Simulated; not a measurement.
diamond: the defect B interstitial started as a split pair with C

Level of theory: PBE, PAW (plane waves to 420 eV). The supercell holds 216 host sites (3×3×3 repeats of a cell of 8 atoms), with a 2×2×2 shifted k-point sampling for the final energies. Site at the start: split with C along <100>. Charged cells carry a point-charge image correction with potential alignment at far atoms. Dielectric constants: PBE linear response of the host. Host gap at this level: 4.13 eV. Finite-size and sampling errors can reach tenths of an eV here. Levels are measured in PBE's own, too narrow, gap. Spin–orbit coupling is left out. Each state is the lowest found from its start.

Formation energies E_f are given with the Fermi level at the valence-band maximum. Chemical conditions: impurity bounded by its compound with the host (Δμ(B) = -0.16 eV, bounded by B4C (Cm); only phases computed here count, gases as isolated molecules at 0 K). Reference phases: B: alpha boron.

The name describes the start; the neighbours show where the atoms ended.

Charges with a result: +2, +1, 0, −1. Others weren't obtained, and one of them could lie lower, also by skipping a charge.

| charge | moment (μB) | point group | largest move off a lattice site (Å) | neighbours of the last B atom of the defect at the end (Å) | image correction with alignment (eV) | E_f, impurity bounded by its compound with the host (eV) | above the lowest spin state (eV) |
|---|---|---|---|---|---|---|---|
| +2* | quenched | C2v | 0.24 | C 1.33, C 1.47, C 1.47 | – | – | 0.00 |
| +1 | not spin-polarised | C2v | 0.24 | C 1.33, C 1.47, C 1.47 | 0.37 | 9.86 | 0.00 |
| 0 | 1.0 | C2v | 0.25 | C 1.34, C 1.46, C 1.46 | 0.00 | 10.94 | 0.00 |
| −1 | 0.0 | C2v | 0.26 | C 1.34, C 1.46, C 1.46 | 0.22 | 14.54 | 0.00 |
| −1 | not spin-polarised | C2v | 0.26 | C 1.34, C 1.46, C 1.46 | 0.22 | 14.54 | 0.00 |

* At this level the carrier isn't localised at the defect: at charge +2 holes occupy the valence band. Such a state is shallow or no state of the defect, and this cell gives it no level.

Point groups are those of the whole cell at tolerances of 0.03 and 0.1 Å ("near" where only the looser one holds); none is given for unsettled states.

Starting moments that weren't kept: charge +2 began with 1 μB and ended with 0.0; charge −1 began with 2 μB and ended with 0.0.

Transition levels above the valence-band maximum: ε(+1/0) = 1.08 eV; ε(0/−1) = 3.60 eV. On the lower envelope of the bound states, inside the gap: (+1/0) at 1.08 eV; (0/−1) at 3.60 eV.
